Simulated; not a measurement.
Take YN in the rock salt structure (space group Fm-3m, No. 225; a = 4.906 Å) as the base. Axes: x, y, z lie along the cube axes.

All numbers come from PBE, no spin-orbit coupling.

Strains are applied to the cell and any free atomic positions relax.

One change was made to it. Results:

The pressure (mean of the normal stresses, compression positive) goes from zero to -2.90 GPa; the band gap stays essentially unchanged (0.21 eV against 0.20 eV); the energy goes up by 5.3 meV/atom.

Problem. What was done to the base?
A. uniaxial strain ε_zz = +2.00 %
B. uniaxial strain ε_zz = +3.00 %
C. uniaxial strain ε_zz = −3.00 %
D. uniaxial strain ε_zz = −2.50 %
E. uniaxial strain ε_zz = −0.50 %

Solution. A, uniaxial strain ε_zz = +2.00 %. For comparison, the energy relative to the base in the other runs: uniaxial strain ε_zz = −3.00 % gives +15 meV/atom; uniaxial strain ε_zz = −0.50 % gives +0.4 meV/atom; uniaxial strain ε_zz = +3.00 % gives +11 meV/atom; uniaxial strain ε_zz = −2.50 % gives +10 meV/atom.

A case with no gap was solved on a k-mesh chosen for an insulator, which is coarse for it. Stability against distortions was not tested. The final runs are not spin-polarised. Gaps under 0.05 eV, about the width of the smearing, are given as zero. The zero or small gap of YN can change with the level of theory.
